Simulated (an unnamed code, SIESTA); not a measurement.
# CaCu₄As₂ (R-3m, 7 atoms in the cell) computed with different codes at matched settings

Self-consistent single point.

```
Ca(Cu2As)2
1.0
    2.00849     1.15960     7.36538
   -2.00849     1.15960     7.36538
    0.00000    -2.31921     7.36538
Ca Cu As
1 4 2
Cartesian
  0.00000   0.00000   0.00000
  0.00000   0.00000   3.19378
  0.00000   0.00000  18.90236
  0.00000   0.00000  12.40351
  0.00000   0.00000   9.69263
  0.00000   0.00000   5.57198
  0.00000   0.00000  16.52415
```

Shared settings, as the unnamed code writes them: kpoints.mp_grid.grid = 5 5 5; magnetization.spin_orbit = true; scf.occupations.method = gaussian; scf.occupations.width = 0.02 Ry. Potentials and cutoffs stand in the table.

```csv
code,model,pressure (GPa),largest force (eV/Å),cutoff
unnamed code,"PBEsol with spin-orbit coupling, PAW files made with PBE",5.98,0.517,default
SIESTA,"GGA PBEsol with spin-orbit coupling, numerical atomic orbitals DZP, PseudoDojo PBEsol fully relativistic norm-conserving potentials (rewritten from UPF to PSML)",–,0.502,grid 350 Ry
```

Size of the force on each atom (eV/Å): Sizes of forces hide their directions.

```
code      Ca1    Cu2    Cu3    Cu4    Cu5    As6    As7
------  -----  -----  -----  -----  -----  -----  -----
unnamed  0.000  0.100  0.100  0.055  0.055  0.517  0.517
SIESTA  0.000  0.075  0.075  0.255  0.255  0.502  0.502
```

A dash marks a value that a program does not give, or that is left out as unsure.

No clean gap comes from the unnamed code and SIESTA: levels at the Fermi energy touch, overlap or are partly filled at this smearing.

The spread over the programs that give each value: largest force within 0.015 eV/Å.

SIESTA uses small atom-centred bases, whose incompleteness enters pressures, forces and empty levels differently from a plane-wave cutoff.

The starting cell comes from a database of computed structures (which also holds hypothetical and non-ambient phases and stackings), without a prior relaxation at this level. Its lattice was rescaled by a random factor within 2.5 % of one.

Left out of this page: Elk (not drawn, or without a comparable value).

Keys are those of the unnamed code.
